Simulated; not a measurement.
A structure of (Si,Ge)C alloy cell C8GeSi7 (wurtzite start) off equilibrium:

```yaml
crystal:
  lattice:
    - [0.00015, -5.39440, -5.09463]
    - [0.00005, 5.39437, -5.09459]
    - [6.22880, -0.00004, 5.09449]
  atoms:
    - { symbol: Si, position: [0.66734, 0.33192, 0.50295] }
    - { symbol: Ge, position: [0.28906, 0.45861, 0.25070] }
    - { symbol: Si, position: [0.79132, 0.95657, 0.25114] }
    - { symbol: Ge, position: [0.41525, 0.07993, 0.99815] }
    - { symbol: Si, position: [0.54116, 0.70539, 0.75046] }
    - { symbol: Si, position: [0.03782, 0.20595, 0.74760] }
    - { symbol: Si, position: [0.16329, 0.83160, 0.49866] }
    - { symbol: Si, position: [0.91364, 0.58243, 0.99939] }
    - { symbol: Si, position: [0.20655, 0.03887, 0.25137] }
    - { symbol: Si, position: [0.83160, 0.16479, 0.99885] }
    - { symbol: Si, position: [0.33249, 0.66452, 0.99943] }
    - { symbol: Si, position: [0.95486, 0.78904, 0.74889] }
    - { symbol: Si, position: [0.08093, 0.41523, 0.50119] }
    - { symbol: Si, position: [0.58291, 0.91672, 0.50058] }
    - { symbol: Si, position: [0.70967, 0.54233, 0.25075] }
    - { symbol: Si, position: [0.45722, 0.29112, 0.74937] }
    - { symbol: C, position: [0.47842, 0.14511, 0.49983] }
    - { symbol: C, position: [0.09782, 0.26453, 0.25071] }
    - { symbol: C, position: [0.60316, 0.77004, 0.24997] }
    - { symbol: C, position: [0.22216, 0.88929, 0.99995] }
    - { symbol: C, position: [0.35360, 0.52023, 0.74994] }
    - { symbol: C, position: [0.85358, 0.02001, 0.74963] }
    - { symbol: C, position: [0.97950, 0.64585, 0.50078] }
    - { symbol: C, position: [0.72813, 0.39467, 0.99953] }
    - { symbol: C, position: [0.53079, 0.35875, 0.25818] }
    - { symbol: C, position: [0.13973, 0.47790, 0.99185] }
    - { symbol: C, position: [0.65184, 0.97418, 0.00009] }
    - { symbol: C, position: [0.26504, 0.10458, 0.74227] }
    - { symbol: C, position: [0.39840, 0.73784, 0.50867] }
    - { symbol: C, position: [0.89414, 0.22755, 0.49954] }
    - { symbol: C, position: [0.01939, 0.85174, 0.24983] }
    - { symbol: C, position: [0.76921, 0.60271, 0.74974] }
```

The numbers are results of PBE (plane waves to 420 eV, PAW), not measurements. No spin–orbit coupling. Its k-point mesh 4×4×4, Fermi–Dirac width 0.01 eV.

**Question.** What forces act on the atoms (eV/Å, in the order given), and what is the pressure?

**Answer.** 
```json
[
 {"atom": "Si1", "Fx": "-0.148", "Fy": "0.071", "Fz": "-0.328"},
 {"atom": "Ge2", "Fx": "0.112", "Fy": "-0.184", "Fz": "-0.139"},
 {"atom": "Si3", "Fx": "-0.078", "Fy": "-0.003", "Fz": "-0.319"},
 {"atom": "Ge4", "Fx": "0.137", "Fy": "0.064", "Fz": "-0.122"},
 {"atom": "Si5", "Fx": "0.023", "Fy": "0.121", "Fz": "-0.368"},
 {"atom": "Si6", "Fx": "-0.047", "Fy": "0.001", "Fz": "-0.348"},
 {"atom": "Si7", "Fx": "0.222", "Fy": "-0.008", "Fz": "-0.404"},
 {"atom": "Si8", "Fx": "-0.122", "Fy": "-0.063", "Fz": "-0.327"},
 {"atom": "Si9", "Fx": "-0.092", "Fy": "0.060", "Fz": "-0.051"},
 {"atom": "Si10", "Fx": "0.069", "Fy": "-0.174", "Fz": "-0.030"},
 {"atom": "Si11", "Fx": "-0.101", "Fy": "0.150", "Fz": "-0.056"},
 {"atom": "Si12", "Fx": "0.076", "Fy": "-0.025", "Fz": "-0.138"},
 {"atom": "Si13", "Fx": "-0.038", "Fy": "-0.044", "Fz": "-0.142"},
 {"atom": "Si14", "Fx": "0.087", "Fy": "0.064", "Fz": "-0.128"},
 {"atom": "Si15", "Fx": "0.083", "Fy": "-0.050", "Fz": "-0.080"},
 {"atom": "Si16", "Fx": "-0.108", "Fy": "0.054", "Fz": "-0.123"},
 {"atom": "C17", "Fx": "-0.002", "Fy": "0.008", "Fz": "0.097"},
 {"atom": "C18", "Fx": "-0.023", "Fy": "-0.010", "Fz": "0.342"},
 {"atom": "C19", "Fx": "0.013", "Fy": "0.019", "Fz": "0.219"},
 {"atom": "C20", "Fx": "0.003", "Fy": "0.000", "Fz": "0.327"},
 {"atom": "C21", "Fx": "-0.046", "Fy": "0.021", "Fz": "0.143"},
 {"atom": "C22", "Fx": "0.037", "Fy": "-0.039", "Fz": "0.145"},
 {"atom": "C23", "Fx": "0.011", "Fy": "-0.026", "Fz": "0.207"},
 {"atom": "C24", "Fx": "0.010", "Fy": "-0.007", "Fz": "0.223"},
 {"atom": "C25", "Fx": "0.098", "Fy": "-0.052", "Fz": "0.078"},
 {"atom": "C26", "Fx": "-0.139", "Fy": "0.108", "Fz": "0.122"},
 {"atom": "C27", "Fx": "-0.044", "Fy": "-0.278", "Fz": "0.129"},
 {"atom": "C28", "Fx": "-0.137", "Fy": "0.142", "Fz": "0.128"},
 {"atom": "C29", "Fx": "0.154", "Fy": "0.152", "Fz": "0.152"},
 {"atom": "C30", "Fx": "0.021", "Fy": "0.012", "Fz": "0.248"},
 {"atom": "C31", "Fx": "0.034", "Fy": "-0.064", "Fz": "0.294"},
 {"atom": "C32", "Fx": "-0.065", "Fy": "-0.022", "Fz": "0.247"}
]
```

Pressure: 0.11 GPa.
